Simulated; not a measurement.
Stackings of MoTe2 on HfS2

Shifts are of the upper layer in fractions of its own cell; each row is held in its registry by symmetry or ends near it. The vacuum step is the top level less the bottom one. Sheets (HfS2 octahedral (1T); MoTe2 trigonal-prismatic (1H); layers strained to one cell).

Methods: PBE+D3(BJ) (plane waves to 420 eV, PAW); PBE (plane waves to 420 eV, PAW); r2SCAN (plane waves to 500 eV, PAW). Geometries and values that name no level are of the first. Scalar-relativistic, without spin–orbit coupling; the runs are not spin-polarised; with elements this heavy it can move edges by tenths of an eV. A dipole correction is on.

```tsv
registry and contact	space group	spacing (Å)	energy over the lowest (meV/Å²)	vacuum step (eV)	PBE gap (eV)
antiparallel, no shift; facing Te atop S	P3m1	3.66	9.2	-0.28	0.12
antiparallel, shifted by (1/3,2/3); facing atoms over hollows or bridges	P3m1	3.03	0.1	-0.24	0.05
antiparallel, shifted by (2/3,1/3); facing atoms over hollows or bridges	P3m1	3.12	1.6	-0.21	0.05
parallel, no shift; facing atoms over hollows or bridges	P3m1	3.06	0.0	-0.20	0.03
parallel, shifted by (1/3,2/3); facing atoms over hollows or bridges	P3m1	3.19	3.1	-0.19	0.01
parallel, shifted by (2/3,1/3); facing Te atop S	P3m1	3.64	___	-0.37	0.21
```

Task: Fill in the missing entries.

Result: 
- parallel, shifted by (2/3,1/3); facing Te atop S, energy over the lowest (meV/Å²): 8.8
